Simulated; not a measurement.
O on the P site in zinc-blende AlP, relaxed from 2 sites or starts (the P site; the P site, started 0.95 Å off site, one bond broken); at each charge the lowest end counts.

Computed with PBE, PAW (plane waves to 420 eV). Details: 64-site cell; 2×2×2 shifted k-points; host gap 1.63 eV; charged states image-corrected; energies good to tenths of an eV; flagged in the runs: for some of the defects a strain field that reaches the edge of the cell.

```json
[
 {"charge": "+1", "neighbours at the lowest end (Å)": "Al 1.95, Al 1.95, Al 1.95, Al 3.44, P 3.48, P 3.48, P 3.48", "corrected energy + q E_VBM, against the first (eV)": "0.00"},
 {"charge": "0", "neighbours at the lowest end (Å)": "Al 1.93, Al 1.93, Al 1.93, Al 3.15, P 3.40, P 3.40, P 3.40", "corrected energy + q E_VBM, against the first (eV)": "1.34"},
 {"charge": "−1", "neighbours at the lowest end (Å)": "Al 1.85, Al 1.85, Al 2.02, Al 3.03, P 3.28, P 3.28, P 3.35", "corrected energy + q E_VBM, against the first (eV)": "2.88"}
]
```

Charges from +1 to −1 were run. The lines E(q) + q E_F give the stable charge, which changes above the valence-band maximum at (+1/0) at 1.34 eV and at (0/−1) at 1.53 eV. The second lies within 0.1 eV of the conduction-band edge, closer than these energies can resolve, so whether the defect binds the extra electron of the −1 charge is left open.
